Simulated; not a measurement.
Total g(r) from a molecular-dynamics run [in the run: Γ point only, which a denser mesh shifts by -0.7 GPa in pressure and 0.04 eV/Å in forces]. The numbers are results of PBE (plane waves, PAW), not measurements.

```
r (Å) | g(r)
     1.02 |  0.00
     1.14 |  0.00
     1.26 |  0.00
     1.38 |  0.00
     1.50 |  0.00
     1.62 |  0.00
     1.74 |  0.00
     1.86 |  0.00
     1.98 |  0.00
     2.10 |  0.00
     2.22 |  0.00
     2.34 |  0.00
     2.46 |  0.00
     2.58 |  0.00
     2.70 | ### 0.68
     2.82 | ############################## 7.15
     2.94 | ############## 3.39
     3.06 | # 0.19
     3.18 |  0.00
     3.30 |  0.00
     3.42 |  0.00
     3.54 |  0.00
     3.66 |  0.00
     3.78 |  0.00
     3.90 |  0.00
     4.02 |  0.00
     4.14 |  0.02
     4.26 | # 0.17
     4.38 | ### 0.81
     4.50 | ########### 2.57
     4.62 | ################# 4.11
     4.74 | ############## 3.43
     4.86 | ###### 1.53
     4.98 | ## 0.45
     5.10 | ## 0.47
     5.22 | ##### 1.17
     5.34 | ######### 2.13
     5.46 | ########## 2.43
     5.58 | ######## 1.93
     5.70 | #### 0.98
     5.82 | # 0.30
     5.94 |  0.05
     6.06 |  0.02
     6.18 |  0.09
     6.30 | # 0.31
     6.42 | ### 0.64
     6.54 | ### 0.82
```

Which system gave this curve?
A. InSb (zinc blende), crystal, 278 K, 2.0 GPa
B. CoSi2 (fluorite type), crystal, 1261 K
C. GaN (zinc blende; a metastable form), crystal, 1788 K (so hot that an open crystal may lose its volatile element)
D. SnO2 (rutile type), crystal, 292 K, 9.8 GPa

A, InSb (zinc blende), crystal, 278 K, 2.0 GPa
